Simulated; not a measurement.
Step 1 of the relaxation of Ga on the Si site in silicon, charge −1: positions (Å) and forces (eV/Å). All values below come from PBE, PAW (plane waves to 420 eV). 2×2×2 shifted k-points, no spin polarisation. The relaxation began from host sites, with small random moves.

```
64
Lattice="10.9400 0.0000 0.0000 0.0000 10.9400 0.0000 0.0000 0.0000 10.9400" Properties=species:S:1:pos:R:3:forces:R:3 pbc="T T T"
Ga     0.0173     0.0478    -0.0319   -0.3845   -0.3979    0.4542
Si     0.0570     2.7348     2.7537   -0.7407    0.0318   -0.0137
Si     1.3102     1.3554     1.3806    1.0556    0.2296    0.1178
Si     1.3627     4.0982     4.1088    0.2025    0.2844    0.0843
Si     2.7299    -0.0517     2.7049   -0.0876    0.9113    0.2579
Si     2.7209     2.7751     0.0424   -0.1046   -0.7387   -0.1050
Si     4.0957     1.3679     4.0966   -0.1200   -0.3320   -0.1001
Si     4.1055     4.0941     1.3684    0.2184    0.2643    0.0476
Si     0.0022     0.0087     5.4708   -0.0306   -0.1284   -0.0625
Si     0.0023     2.7839     8.1703   -0.0463   -0.4499    0.2842
Si     1.3607     1.3671     6.8316    0.1424    0.1895    0.0931
Si     1.3652     4.0978     9.5798    0.0775    0.2015   -0.0984
Si     2.7776     0.0399     8.1911   -0.6651   -0.7221    0.2431
Si     2.7288     2.7336     5.4637    0.0829   -0.0213    0.0511
Si     4.0966     1.3621     9.5767    0.0563    0.5120    0.2520
Si     4.1109     4.0999     6.8393   -0.1687   -0.0219   -0.0328
Si    -0.0009     5.4779    -0.0041   -0.0655   -0.0770    0.0304
Si     0.0225     8.1900     2.7886   -0.6218    0.2697   -0.9110
Si     1.3663     6.8378     1.3586    0.1046    0.1730    0.2003
Si     1.3661     9.5752     4.0940    0.1372    0.0005    0.2917
Si     2.7378     5.4652     2.7279   -0.0259    0.0152    0.0592
Si     2.7267     8.2613     0.0190    0.1807   -0.7604   -0.3531
Si     4.1113     6.8387     4.1010   -0.1736   -0.0044    0.0098
Si     4.1072     9.5699     1.3747    0.2453   -0.0675   -0.0375
Si     0.0084     5.4728     5.4716   -0.2323   -0.0795   -0.0025
Si    -0.0263     8.2580     8.2147    0.6115   -0.5889    0.0788
Si     1.3638     6.8296     6.8352   -0.1107    0.3347    0.2322
Si     1.3550     9.5881     9.6291    0.4864    0.1014   -1.0336
Si     2.7416     5.4679     8.2107   -0.0709    0.0448    0.0038
Si     2.7388     8.2131     5.4686   -0.1267   -0.1383    0.0150
Si     4.1114     6.8387     9.5716   -0.2976    0.2089    0.2888
Si     4.0975     9.5655     6.8401    0.2159    0.1789   -0.0631
Si     5.4693     0.0031     0.0084   -0.0177   -0.0261   -0.1183
Si     5.4730     2.7284     2.7403   -0.0109    0.0028   -0.0257
Si     6.8369     1.3585     1.3678   -0.0366    0.1041    0.1332
Si     6.8406     4.1090     4.1079   -0.0290   -0.0617   -0.0250
Si     8.1851    -0.0474     2.7041    0.2011    0.4060    0.3154
Si     8.1782     2.7715     0.0394    0.4126   -0.5003   -0.7027
Si     9.5699     1.3645     4.1106   -0.0618   -0.0597   -0.4071
Si     9.5697     4.1081     1.3739    0.2938   -0.0703    0.2247
Si     5.4699    -0.0029     5.4615   -0.0169    0.0835    0.1412
Si     5.4719     2.7339     8.1963    0.0463   -0.0783    0.2098
Si     6.8446     1.3730     6.8377    0.0715   -0.4220    0.1267
Si     6.8304     4.1067     9.5761   -0.0443    0.0187    0.0130
Si     8.2629    -0.0071     8.2189   -0.4936    0.5004   -0.0779
Si     8.2013     2.7272     5.4726    0.0291    0.0783   -0.0309
Si     9.6305     1.3818     9.5666   -0.8353    0.7262   -0.1862
Si     9.5636     4.1015     6.8387    0.0283    0.2838   -0.2699
Si     5.4667     5.4730    -0.0079   -0.0148   -0.0191    0.1441
Si     5.4726     8.2016     2.7429    0.1063   -0.0235   -0.1056
Si     6.8403     6.8391     1.3591    0.0958    0.1815   -0.2832
Si     6.8381     9.5802     4.0979   -0.0833   -0.1033    0.1295
Si     8.1987     5.4707     2.7287    0.0827    0.1047    0.0645
Si     8.2288     8.2241    -0.0516   -0.4789   -0.2807    0.6835
Si     9.5792     6.8360     4.0967   -0.0280   -0.1616    0.1805
Si     9.5336     9.5927     1.3266    0.7521   -0.4346    0.3610
Si     5.4674     5.4751     5.4769    0.0195   -0.0819   -0.0936
Si     5.4717     8.1970     8.2087    0.0362    0.1251   -0.0617
Si     6.8368     6.8289     6.8350    0.0436    0.1846    0.0132
Si     6.8388     9.5812     9.5706    0.0396    0.0580   -0.1956
Si     8.1963     5.4714     8.2031    0.0950   -0.0558    0.1144
Si     8.2117     8.2015     5.4651   -0.0821   -0.0136   -0.0368
Si     9.5674     6.8366     9.5798    0.1486    0.0455   -0.3961
Si     9.5723     9.5725     6.8285   -0.0129    0.0663   -0.1202
```

The cell's energy here lies 0.51 eV above the relaxed end, reached after 4 steps.
